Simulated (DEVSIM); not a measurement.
Device: TiN/SiO2/n-InP capacitor, at 300 K.

```
layer (left to right)  material  thickness (nm)  Nd (cm⁻³)
---------------------  --------  --------------  ---------
1                          SiO2            10.0          -
2                           InP            2300     7.6e16
```

Metal gate on the left, work function 4.7 eV. Fixed charge at the semiconductor interface -2.1e10 cm⁻² (in units of +e); no interface traps.

This is a model device: material constants are rounded textbook-type values typed into the input, and sizes, dopings and lifetimes were drawn at random. Values at 300 K; Nc and Nv go as T^1.5, mobilities as T to minus their exponent, the gap by Varshni's rule with the affinity fixed.

```csv
parameter,SiO2,InP
gap (eV),9,1.344
affinity (eV),0.9,4.38
permittivity,3.9,12.5
Nc (cm⁻³),-,5.7e17
Nv (cm⁻³),-,1.1e19
Varshni α (eV/K),-,0.000363
Varshni β (K),-,162
```

DEVSIM, 1D Poisson equation in equilibrium, Boltzmann statistics, complete ionisation; no quantum confinement or tunnelling. Metal contacts follow the ideal Schottky-Mott rule: no Fermi-level pinning, no interface dipoles.

The temperature was swept, all else fixed.

| temperature (K) | threshold voltage (band bending 2φF) (V) | minimum of the low-frequency capacitance (μF/cm²) | flat-band voltage (V) |
|---|---|---|---|
| 250 | -1.45 | 0.0645 | 0.29 |
| 300 | -1.40 | 0.0670 | 0.28 |
| 350 | -1.34 | 0.0687 | 0.26 |
| 400 | -1.28 | 0.0712 | 0.25 |
| 450 | -1.22 | 0.0743 | 0.23 |
| 500 | … | … | 0.21 |

### Question
Some entries are withheld; supply them.

### Answer

- 500, threshold voltage (band bending 2φF) (V): -1.15
- 500, minimum of the low-frequency capacitance (μF/cm²): 0.0782
